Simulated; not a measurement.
How the formation enthalpy of GeS (model structure, started from the WC type, P-6m2, No. 187, 2 atoms in the cell) moves with the method

No measured value is used here.

| level (code) | value (eV/atom) |
|---|---|
| PBE | (withheld) |
| PBEsol | -0.095 |
| PBE-D3(BJ) | -0.110 |

Complete the blanks.


- PBE, value (eV/atom): -0.030

PBE-D3(BJ): a distance lies near a switch of the dispersion term, which can move the cell. Each level is taken at its own relaxed cell. The program's density-functional and Hartree–Fock values are scalar-relativistic unless marked +SOC, with PAW data made under PBE.

A model structure was made by putting elements into a prototype or built by hand; it is no filed structure, need not be a known phase, and can be a saddle point held by its symmetry.
